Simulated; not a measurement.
Relaxed reversal path of GaN (wurtzite, P6_3mc)

Climbing-image nudged elastic band at fixed cell from the polar structure to its inverse, PBE density-functional theory (plane waves, PAW). P counts from the mean of the two ends. Another polymorph of this substance is known too; which is more stable was not tested here.

```tsv
image	s (Å)	E (meV/atom)	P (μC/cm²)
0	0.00	0.0	130.7
1	0.16	52.2	99.5
2	0.32	150.8	67.1
3	0.48	233.7	33.8
4	0.65	265.3	0.0
5	0.81	233.7	-33.8
6	0.97	150.8	-67.1
7	1.13	52.2	-99.5
8	1.29	0.0	-130.7
```

The cell is clamped and the switching is periodic in it; domain walls, strain relief and fields are absent. Other reversal paths can lie lower, and the path does not show that the crystal can be switched.

The program is an electronic-structure code.
